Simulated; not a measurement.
## Response to strain in Cs2AgBiBr6

The reference is Cs2AgBiBr6 (space group Fm-3m, No. 225).

```
CELL_PARAMETERS angstrom
      0.00000     5.59369     5.59369
      5.59369     0.00000     5.59369
      5.59369     5.59369     0.00000
ATOMIC_POSITIONS crystal
  Bi 0.00000 0.00000 0.00000
  Ag 0.50000 0.50000 0.50000
  Cs 0.25000 0.25000 0.25000
  Cs 0.75000 0.75000 0.75000
  Br 0.25391 0.74609 0.25391
  Br 0.25391 0.74609 0.74609
  Br 0.74609 0.25391 0.74609
  Br 0.74609 0.25391 0.25391
  Br 0.25391 0.25391 0.74609
  Br 0.74609 0.74609 0.25391
```

Cartesian axes are those of the cell as printed.

Strains are applied to the cell and any free atomic positions relax; under biaxial strain the out-of-plane vector relaxes too.

The values are results of PBEsol, no spin-orbit coupling, not measurements.

Notes on the quantities. in-plane stress: mean in-plane stress (compression positive).

```csv
case,in-plane stress,band gap,volume per atom
base,–,1.10 eV,35.00 Å³
"biaxial strain −3.00 %, plane normal [001], relaxed out of plane",+2.0 GPa,0.88 eV,33.73 Å³
"biaxial strain −2.25 %, plane normal [001], relaxed out of plane",+1.4 GPa,0.93 eV,34.04 Å³
"biaxial strain −1.50 %, plane normal [001], relaxed out of plane",+0.9 GPa,0.99 eV,34.36 Å³
"biaxial strain −0.75 %, plane normal [001], relaxed out of plane",+0.4 GPa,1.04 eV,34.68 Å³
```

With Bi present, leaving out spin-orbit coupling can change the band edges. Whether these cells are dynamically stable was not tested.
